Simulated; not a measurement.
Cost and result by functional for the surface energy of the (010) surface of monoclinic ZrO2 in its 1x1 cell (cut with top plane Zr, bottom plane Zr), outermost plane spacing 0.68 Å in the ideal cut, in the program (plane waves, PAW). Single points on the PBE structure, on one kind of machine; costs are rough ratios of the slab run's core time (references not counted) to the cheapest single point. r2SCAN's cost holds its higher cutoff (500 against 420 eV). Differences are taken against HSE06 for comparison alone: no measured value is at hand, so the table doesn't rank accuracy. HSE06 ran on a coarser k-mesh, which lowers its cost and carries part of its shift.

Slab: 30 atoms, O20Zr10, 12.6 Å thick at the start; k 5x5x1, smearing 0.025 eV, dipole-corrected; all atoms relaxed; held to the start's symmetry, so lower structures may exist; no spin, no spin-orbit, no U. These notes are the PBE run's.

| functional | relative cost | surface energy (J/m²) | less HSE06 (J/m²) |
|---|---|---|---|
| LDA | 1 | 2.59 | 0.16 |
| RPBE | 1 | 1.95 | -0.48 |
| PBEsol | 1 | 2.36 | -0.07 |
| r2SCAN | 2 | 2.54 | 0.11 |
| HSE06 | 8 | 2.43 | 0.00 |
| PBE (the relaxed run's value) | – | 2.19 | -0.24 |

The values span 0.64 J/m², while the single points' costs differ by a factor of roughly 8. Differences are of unrounded values.

The program is a code for electronic structure.
